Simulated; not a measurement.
# Step by step: energy of the reaction between neutral defects in SiC (4H, P6₃mc)

We look at the energy of the reaction between neutral defects in SiC (4H, P6₃mc). Reaction: cell B + Si (diamond) → cell A. The sign is products less reactants.

A: a supercell of 72 sites of SiC (4H, P6₃mc) with Mn off the lattice sites (3 C at 1.97 Å and 6 Si at 2.23–2.36 Å); an odd number of electrons; spin state with PBE: net moment 3.0 μB a cell.

B: a supercell of 72 sites of SiC (4H, P6₃mc) with Mn on a Si site (4 C at 1.95 Å); an odd number of electrons; spin state with PBE: net moment 3.0 μB a cell.

The program with PAW potentials; structures come from PBE relaxations, nuclei static, no net charge. The program runs with its PAW set soft_1. Other levels take these structures. The lattices are those relaxed with PBE, so at other levels the solids can be strained, which adds to the spread. Larger cells are relaxed from a start prepared with the learned potential CHGNet, on a coarser mesh till forces fall under 0.03 eV/Å, which some starts already meet. A dispersion term (D3(BJ), or D4 for r2SCAN) was computed beside these levels and is taken off wherever the name lacks it. Space groups of crystals are read within 0.01 Å. No search over spin orders was made beyond those shown. Cell B has symmetry P3m1 within 0.02 Å and got no random move, so less symmetric positions, which may lie lower, weren't tried.

Total energies of the cells in eV, at zero smearing width. They compare only within one column; the weights balance every element.

```
cell          atoms  weight        r2SCAN          RPBE
------------  -----  ------  ------------  ------------
A: SiC:Mn_i      73      +1  -35985.21328  -35990.38824
B: SiC:Mn_Si     72      −1  -35349.71943  -35355.01317
Si (diamond)      2    −1/2   -1278.12992   -1277.80685
```

r2SCAN: (-35985.21328) − (-35349.71943) − 1/2 × (-1278.12992) = 3.571 eV.

RPBE: (-35990.38824) − (-35355.01317) − 1/2 × (-1277.80685) = 3.528 eV.

What follows from the r2SCAN value: Per mole of the reaction as written, 3.571 eV × 96.485 = 344.5 kJ.
